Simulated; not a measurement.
```xyz
24
Lattice="10.5500 0.0000 -0.8722 0.0000 4.8650 0.0000 0.4766 0.0000 5.7781" Properties=species:S:1:pos:R:3 pbc="T T T"
Sn     1.6362     2.4323     3.7385
Zr     6.9219     2.4323     3.4314
Sn     4.1054     2.4455     1.5890
Sn     9.3981     2.4200     1.1512
Sn     4.3437     4.8520     4.4780
Sn     9.6364     4.8776     4.0403
Sn     1.3979     0.0002     0.8494
Zr     6.6836     0.0002     0.5423
O      0.8420     1.1173     5.1213
O      6.0968     1.0656     4.6764
O      4.9340     3.7120     0.1793
O     10.1837     3.7723    -0.2145
O      5.1722     3.5856     3.0684
O     10.4220     3.5252     2.6746
O      0.6037     1.3152     2.2323
O      5.8585     1.3669     1.7874
O      2.6459     3.7477     4.9724
O      7.9396     3.7993     4.5245
O      3.1065     1.0932     0.3703
O      8.3496     1.1538    -0.1041
O      3.3448     1.3394     3.2594
O      8.5879     1.2787     2.7850
O      2.4076     3.5499     2.0834
O      7.7013     3.4983     1.6354
```

Calculation: PBE (plane waves to 420 eV, PAW). No spin–orbit coupling. Its k-point mesh 2×4×4, Fermi–Dirac width 0.01 eV.

Give the composition and order of this alloy cell, and its volume, bond lengths and gap.

A 24-atom cell of (Zr,Sn)O2 started in the monoclinic (baddeleyite) structure, site fractions Zr 0.250, Sn 0.750, short-range order +0.05 among the nearest mixed sites of the starting lattice, before relaxation changed the neighbour shells (0 is random, a negative value favours unlike neighbours), space group Pnc2 at the end, an ordered arrangement that its symmetry holds, its cell sheared by up to 10° against the end member's.
The volume per atom is 12.44 Å³, the O–Sn bonds (within 1.22 times the sum of covalent radii) is 2.098 Å on average, from 2.067 to 2.151 (36) and the O–Zr bonds (within 1.22 times the sum of covalent radii) is 2.127 Å on average, from 2.025 to 2.229 (12). The check of the structure type is not passed: over a tenth of the atoms count other neighbours than the ideal type within 1.2 times their shortest bond (scaled by covalent radii), so no mixing enthalpy is given and the PBE gap over the mesh and listed points off it is 1.81 eV.
